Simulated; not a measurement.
Carrier properties of GaN (F-43m)

```
CELL_PARAMETERS angstrom
      0.00000     2.24918     2.24918
      2.24918     0.00000     2.24918
      2.24918     2.24918     0.00000
ATOMIC_POSITIONS crystal
  Ga 0.00000 0.00000 0.00000
  N  0.75000 0.75000 0.75000
```

Computed with r2SCAN, rigid bands (plane waves, PAW, scalar-relativistic). Condition of this run: functional r2SCAN on the same cell. Cell: cell and atoms relaxed with PBEsol.

| Item | Result |
|---|---|
| band gap | 2.17 eV |
| electron conductivity mass (300 K, dilute) | 0.182 mₑ |
| hole conductivity mass (300 K, dilute) | 0.93 mₑ |
| effective density of states N_c (300 K) | 1.9e18 cm⁻³ |
| effective density of states N_v (300 K) | 1.3e20 cm⁻³ |
| density-of-states mass, electrons | 0.180 mₑ |
| density-of-states mass, holes | 2.9 mₑ |
| Seebeck coefficient, n-type 1e19 cm⁻³, 300 K | -106 μV/K |
| best n-type power factor at 300 K for τ = 10 fs (best axis; densities from 1e16 to 1e21 cm⁻³ tried, whether or not they can be reached) | 1.65 μW/(cm·K²) at 1e19 cm⁻³ |
| Seebeck coefficient, p-type 1e19 cm⁻³, 300 K | 432 μV/K |
| best p-type power factor at 300 K for τ = 10 fs (best axis; densities from 1e16 to 1e21 cm⁻³ tried, whether or not they can be reached) | 21 μW/(cm·K²) at 3e20 cm⁻³ |

Rigid bands; masses and Seebeck coefficients take one relaxation time τ for all states and one kind of carrier; polarons and phonon drag are left out. Spin-orbit coupling is left out; where it splits the top of the valence band, N_v and the p-type Seebeck coefficient come out somewhat high without it. Geometry: cell and atoms relaxed with PBEsol.

GaN (F-43m) is not the form stable at room temperature and pressure; it is a metastable, high-pressure, high- or low-temperature or hypothetical form.
